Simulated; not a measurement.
The reference is PbSe in the rock salt structure (space group Fm-3m, No. 225; a = 6.2178 Å). Axes: x, y, z lie along the cube axes.

The values are results of plane-wave PAW DFT at the PBE level (unnamed code 420 eV), spin-orbit coupling left out, not measurements.

Before the change:

The shortest interatomic distance comes out as 3.109 Å and the band gap is 0.43 eV.

The change: biaxial strain +1.50 %, plane normal [001], relaxed out of plane (Cartesian); in-plane vectors clamped, the third vector and the atoms free.

**Question.** How does this affect the shortest interatomic distance, band gap and ratio −ε⊥/ε∥?

**Answer.** The shortest interatomic distance drops by 0.010 Å (3.109 Å → 3.099 Å); the band gap rises by 0.07 eV to 0.50 eV; the ratio −ε⊥/ε∥ amounts to 0.22.

Spin-orbit coupling, missing from the scalar runs, can matter with Pb. No phonon test of stability was made.
